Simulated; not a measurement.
Take Ta2O5 (space group Pmmm, No. 47; a = 3.6700 Å, b = 3.8590 Å, c = 6.4332 Å; a cell from a computed database, its experimental status unchecked) as the base. Axes: x, y, z lie along a, b, c of the conventional cell.

It is then changed as follows: biaxial strain +0.79 %, plane normal [001], relaxed out of plane (Cartesian); in-plane vectors clamped, the third vector and the atoms free.

Levels (PAW): PBEsol (420 eV, spin-orbit coupling left out); PBEsol+SOC (420 eV, noncollinear with spin-orbit coupling).

The geometry is relaxed with PBEsol.

| Quantity | Value |
|---|---|
| PBEsol lowest conduction level above the VBM at special points | X 0.28 eV; U 0.33 eV; Γ 0.38 eV; S 0.45 eV |
| PBEsol smallest direct gap | 0.45 eV |
| PBEsol width of the top valence band | 1.48 eV |

With PBEsol+SOC at the same geometry, the lowest conduction level above the VBM at special points becomes X 0.18 eV; U 0.28 eV; Γ 0.36 eV; S 0.46 eV (PBEsol: X 0.28 eV; U 0.33 eV; Γ 0.38 eV; S 0.45 eV); the smallest direct gap stays essentially unchanged (0.45 eV against 0.46 eV); the width of the top valence band is nearly the same (1.48 eV against 1.47 eV).

Single points use the geometry relaxed with PBEsol. The spin-orbit shifts are approximate. Spin-orbit coupling, missing from the scalar runs, can matter with Ta. No phonon test of stability was made. A zero or small gap of Ta2O5 under biaxial strain +0.79 %, plane normal [001], relaxed out of plane can be the functional's error rather than a property of the material.
